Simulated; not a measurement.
Consider the surface energy of the CaO(100) slab, the mean of its two faces. Reaction: 7 CaO (rock salt) → cell A.

Cell A: a slab of CaO (rock salt, Fm-3m) cut along (100), 14 atoms, square cell of 3.42 Å (11.7 Å²), symmetry P4/mmm, 14.4 Å thick under 16 Å of vacuum, in-plane vectors held at the crystal's; planes from bottom to top: CaO × 7; all atoms within 0.5 Å of the crystal's sites, so no reconstruction; spin state with PBE: run without spin, k-point mesh 9×9×1.
```
CELL_PARAMETERS angstrom
      3.41588     0.00000     0.00000
      0.00000     3.41588     0.00000
      0.00000     0.00000    30.49235
ATOMIC_POSITIONS crystal
  Ca 0.00000 0.00000 0.26355
  O  0.50000 0.50000 0.26412
  Ca 0.50000 0.50000 0.34150
  O  0.00000 0.00000 0.34120
  Ca 0.00000 0.00000 0.42078
  O  0.50000 0.50000 0.42088
  Ca 0.50000 0.50000 0.50000
  O  0.00000 0.00000 0.50000
  Ca 0.00000 0.00000 0.57922
  O  0.50000 0.50000 0.57912
  Ca 0.50000 0.50000 0.65850
  O  0.00000 0.00000 0.65880
  Ca 0.00000 0.00000 0.73645
  O  0.50000 0.50000 0.73588
```

Reference: CaO (rock salt, Fm-3m), 2 atoms in the cell, a perfect crystal on lattice vectors that match the other cells', k-point mesh 9×9×12 on the run's own vectors.

Computed with an electronic-structure code (plane waves, PAW), the program's default PAW set, cutoff 420 eV. The structures are at rest with PBE, within the held lattices; other levels are single points on them. HSE06 runs on coarser k-point meshes, mended by the PBE difference between the two meshes. Neutral cells; Fermi-Dirac smearing of at most 0.05 eV in the solids, energies taken to zero width. The lattices are those relaxed with PBE, so at other levels the solids can be strained, which adds to the spread. A dispersion term (D3(BJ), or D4 for r2SCAN) was computed beside these levels and is taken off wherever the name lacks it. Nuclei at rest; no vibrational terms. The structures are the rest points that the relaxations reached, not proven lowest. No correction for cell size.

Q: What is the computed value (HSE06)?

A: 0.72 J/m², for 7 CaO (rock salt) → cell A.

Q: What do the other levels give, and how wide is the spread?

A: 
| Functional | value (J/m²) | less HSE06 |
|---|---|---|
| PBE | 0.64 | -0.08 |

The levels span 0.08 J/m², from PBE (0.64) to HSE06 (0.72).

The program is a code for electronic structure.
